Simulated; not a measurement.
Worked example: self-consistent single point of TiAlNi6 (P4mm, 8 atoms in the cell) in the unnamed code

Method of the run: PBEsol, default PAW files made with PBE (plane waves; the unnamed code).

This input was run:

Unnamed-code input:
```yaml
# TiAlNi6
crystal:
  lattice:
    - [3.57897600, 0.00000000, 0.00000000]
    - [0.00000000, 3.57897600, 0.00000000]
    - [0.00000000, 0.00000000, 7.05770300]
  atoms:
    - { symbol: Ti, position_ang: [0.00000000, 0.00000000, 3.57884827] }
    - { symbol: Al, position_ang: [0.00000000, 0.00000000, 0.00000000] }
    - { symbol: Ni, position_ang: [1.78948800, 1.78948800, 0.00000000], spin: 2.0 }
    - { symbol: Ni, position_ang: [1.78948800, 1.78948800, 3.52885150], spin: 2.0 }
    - { symbol: Ni, position_ang: [1.78948800, 0.00000000, 1.74268802], spin: 2.0 }
    - { symbol: Ni, position_ang: [1.78948800, 0.00000000, 5.31501498], spin: 2.0 }
    - { symbol: Ni, position_ang: [0.00000000, 1.78948800, 1.74268802], spin: 2.0 }
    - { symbol: Ni, position_ang: [0.00000000, 1.78948800, 5.31501498], spin: 2.0 }
basis:
  ecutwfc: 420.0
kpoints:
  mp_grid:
    grid: [7, 7, 3]
hamiltonian:
  xc: pbesol
  pseudopotentials:
    kind: paw
magnetization:
  spin_polarized: true
scf:
  occupations:
    method: gaussian
    width: 0.1
output:
  forces: true
  eigenvalues: true
  stress: true
```

Output, abridged:

```
WARN dft: RAYON_NUM_THREADS=1 ignored (pool sized by the plan → 1); use --threads N
Pseudopotentials: kind: paw
Pseudopotential: Ti, paw, valence charge 12
Pseudopotential: Al, paw, valence charge 3
Pseudopotential: Ni, paw, valence charge 18
Crystal: 8 atoms, lattice volume = 90.403 Å³
Basis set: ecut = 420 eV, 1763 PW (Γ), exchange–correlation on 48×48×96 points (8 copies of the dense FFT grid, shifted against one another)
Bands: 81, of which v1, the nominal top of the filled ones, is band 62 counted from 1 (61 counted from 0)
Symmetry: 8 space group operations
Space group: P4mm (ITA 99), of the structure as read, at distance tolerance 4.5e-5 Å
Magnetic group: BNS 99.163 (UNI 823), of the structure as read, at distance tolerance 4.5e-5 Å
k-points: 20 of 147 (time reversal used)
PAW frozen core: Ti, regenerated for the run's functional, and the local potential with it
PAW frozen core: Al, regenerated for the run's functional, and the local potential with it
PAW frozen core: Ni, regenerated for the run's functional, and the local potential with it
Initial density: superposition of atomic densities (chi_scale 0.1, normalization cell)
Starting moments: Σ|m| = 12 μB on 6 of 8 sites
Initial wavefunctions: pseudopotential atomic-orbital guess
Eigensolver: davidson
Functional: x = pbesol(κ = 0.804, μ = 0.12345679012345678), c = pbesol(β = 0.046)
SCF iter   1: F=—  HF=-37831.210348 eV  |F-HF|=—  |Δ(HF+E_count)|=         —  Δρ=2.52e-1 (↑2.52e-1 ↓1.50e-1)  dr2=7.93e0  dr2_m=3.27e1  M=1.399 μB ∫|m|=2.391 μB  β_m=0.30  ethr=3.10e-3  ⟨swp⟩=5.0  Hψ=10651  notcnv=0  defer=46
Mixer restart at iter 1: flushing history
all-band conjugate gradients solve this SCF's bands
preconditioner: auto → Kerker (q_TF=auto, 2.872 Å⁻¹)
spin=Collinear: Kerker preconditioning applied to the charge; magnetization (m = ρ↑ − ρ↓) channel mixes plain (no charge-response kernel on spin).
SCF iter   2: F=—  HF=-37827.094576 eV  |F-HF|=—  |Δ(HF+E_count)|=    4.12e0  Δρ=1.64e-1 (↑1.35e-1 ↓1.64e-1)  dr2=1.98e0  dr2_m=1.82e1  M=1.163 μB ∫|m|=1.903 μB  β_m=0.58  ethr=3.10e-3  ⟨swp⟩=2.3  Hψ=5257  notcnv=0  defer=426
   [... lines left out ...]
SCF iter  16: F=—  HF=-37832.230522 eV  |F-HF|=—  |Δ(HF+E_count)|=   4.31e-8  Δρ=7.63e-6 (↑7.63e-6 ↓5.29e-6)  dr2=2.81e-8  dr2_m=2.97e-8  M=0.000 μB ∫|m|=0.000 μB  β_m=0.71  ethr=4.60e-10  ⟨swp⟩=2.1  Hψ=4196  notcnv=0  defer=418
SCF iter  17: F=—  HF=-37832.230522 eV  |F-HF|=—  |Δ(HF+E_count)|=   4.54e-9  Δρ=4.40e-6 (↑3.92e-6 ↓4.40e-6)  dr2=3.79e-8  dr2_m=1.77e-9  M=0.000 μB ∫|m|=0.000 μB  β_m=0.85  ethr=2.29e-11  ⟨swp⟩=2.0  Hψ=4538  notcnv=0  defer=418
SCF iter  18: F=—  HF=-37832.230522 eV  |F-HF|=—  |Δ(HF+E_count)|=  4.44e-10  Δρ=9.51e-7 (↑9.51e-7 ↓8.28e-7)  dr2=4.67e-9  dr2_m=2.63e-11  M=-0.000 μB ∫|m|=0.000 μB  β_m=0.90  ethr=2.29e-11  ⟨swp⟩=2.0  Hψ=4496  notcnv=0  defer=418
SCF iter  19: F=-37832.230522 eV  HF=-37832.230522 eV  |F-HF|=2.68e-8  |Δ(HF+E_count)|=  6.55e-10  Δρ=2.87e-6 (↑2.87e-6 ↓2.87e-6)  dr2=2.70e-8  dr2_m=8.68e-14  M=0.000 μB ∫|m|=0.000 μB  ethr=3.79e-12  ⟨swp⟩=8.0  Hψ=14375  notcnv=0
SCF 1 converged in 19 iterations: F = -37832.230522 eV  dr2 = 2.70e-8
WARN: the starting moments were not kept: the SCF closed with an absolute magnetisation of 1.7e-6 μB, where they sum to 12 μB in size (6 sites) …
SCF converged after 19 iterations
Magnetization: 0.0000 μB (61.5000 up, 61.5000 down)
Absolute magnetization: 0.0000 μB (∫|ρ↑−ρ↓|, with the PAW one-centre terms)
Spin contamination: 0.0000 ħ² per cell (⟨S²⟩ above its minimum at these occupations)
Per-site moments (μB) at R_I (Å): [(-1.6698193055332016e-7, 1.0284860230990187), (-3.158377197124148e-8, 1.0303609958791389), (2.335501618328652e-7, 1.0303609958791389), (1.5708490851892276e-7, 1.0429520068730207), (1.840398436318232e-7, [...]
Free energy (F): -37832.230522 eV
Harris-Foulkes:  -37832.230522 eV  (|F-HF|=2.68e-8)
Internal energy: -37832.200936 eV  (E = F + TS)
E sigma→0 (E₀):  -37832.215729 eV
Entropy (-TS):   -0.029586 eV (-3.698 meV/atom)
Fermi energy:    16.974109 eV
--- Per-component energies (eV) ---
  E_band       = -1891.377458
  E_kinetic    = 2006.177391
  E_local      = -23584.389748  (includes V_loc(G=0)·N_el)
  E_nonlocal   = 3835.346316
  E_hartree    = 9992.230170
  E_xc         = -648.733259
  E_vxc        = -814.236424  (∫ρ·V_xc dr)
  E_paw        = -11048.357703  (= ΣΔE_a)
  E_vpaw       = -3318.732898  (= ΣTr[D̂ρ^β])
  E_aug_tail   = 0.002749  (compensation charges beyond the density's cutoff)
  E_ewald      = -18385.819109
  E_core_change = 1.342256  (= ΣΔE_core)
  E_smearing   = -0.029586  (= −TS)
  E_closure    = -0.000000  (closes the sum)
   [... lines left out ...]
  max |Σ_I F_I| component: 8.22e-6 eV/Å
--- Stress (GPa, compression-positive) ---
       -4.275403       0.000000       0.000000
        0.000000      -4.275403       0.000000
        0.000000       0.000000      -4.211310
  P = ⅓ Tr σ = -4.2540 GPa (-42.540 kbar)
  The stress holds the Pulay correction. Without it, at fixed plane waves, as pw.x and ABINIT print it: P = -4.3034 GPa
--- Band table (eV; the first three rows and the last of 40) ---
  k-point 0 ↑: bands = ["-85.8343", "-85.7904", "-85.7727", "-85.7175", "-85.6990", "-85.6156", "-46.4304", "-46.4304", "-46.3960", "-46.3829", "-46.3829", "-46.3618", "-46.3225", "-46.2982", "-46.2982", "-46.2830", "-46.2559", "-46.2393", [...]
  k-point 1 ↑: bands = ["-85.8343", "-85.7904", "-85.7727", "-85.7175", "-85.6990", "-85.6156", "-46.4302", "-46.4302", "-46.3951", "-46.3831", "-46.3831", "-46.3618", "-46.3254", "-46.2985", "-46.2985", "-46.2830", "-46.2534", "-46.2396", [...]
  k-point 2 ↑: bands = ["-85.8342", "-85.7895", "-85.7736", "-85.7166", "-85.6999", "-85.6157", "-46.4326", "-46.4297", "-46.3933", "-46.3814", "-46.3809", "-46.3621", "-46.3214", "-46.2957", "-46.2952", "-46.2844", "-46.2632", "-46.2416", [...]
  k-point 19 ↓: bands = ["-85.8329", "-85.7822", "-85.7813", "-85.7085", "-85.7076", "-85.6164", "-46.4402", "-46.4396", "-46.4245", "-46.3688", "-46.3667", "-46.3345", "-46.3320", "-46.3205", "-46.2954", "-46.2937", "-46.2805", "-46.2291", [...]
```

The run converged in 19 iterations.

The starting cell comes from a database of computed structures (which also holds hypothetical and non-ambient phases and stackings), without a prior relaxation at this level. Its lattice was rescaled by up to half a per cent. The Ti atom was moved a little off its site along c on purpose, which lowers the space group from P4/mmm to P4mm. The starting moments vanished: the run ended non-magnetic, which need not be the lowest state. The program warned that a starting moment was not kept. With a pressure of about -4 GPa the cell is away from its equilibrium volume at this level. The unnamed code's pressure includes its estimate of the finite-basis (Pulay) stress.

Cost on one core of a shared machine: roughly 50 s.
